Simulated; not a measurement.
Functionals compared on the (111)A surface of zinc-blende InP, In-terminated, Br on every top atom (bottom of the slab: 3 H on 4 bottom sites), in the program (plane waves, PAW). The structure was relaxed with PBE; the other rows are single points on it. Cutoff 420 eV (500 eV for r2SCAN).

Slab: 39 atoms, 15.2 Å thick at the start with caps and adatoms; k 3x3x1, smearing 0.025 eV, dipole-corrected; 8 atoms held, the rest relaxed; start symmetry kept, larger cells not searched; spin-polarised, no spin-orbit, no U. The slab shows no gap on its mesh. The starting moment vanished. It is one candidate, not shown to be the stable structure of the face. These notes are the PBE run's. r2SCAN: The program's check for a lower electronic state was not made.

| functional | work function of the top face (eV) | rough cost of the single point |
|---|---|---|
| PBE | 6.99 | – |
| r2SCAN | (withheld) | roughly 30 core-minutes |

Fill in the missing entries.


- r2SCAN, work function of the top face (eV): 7.36

The program is a code for electronic structure.
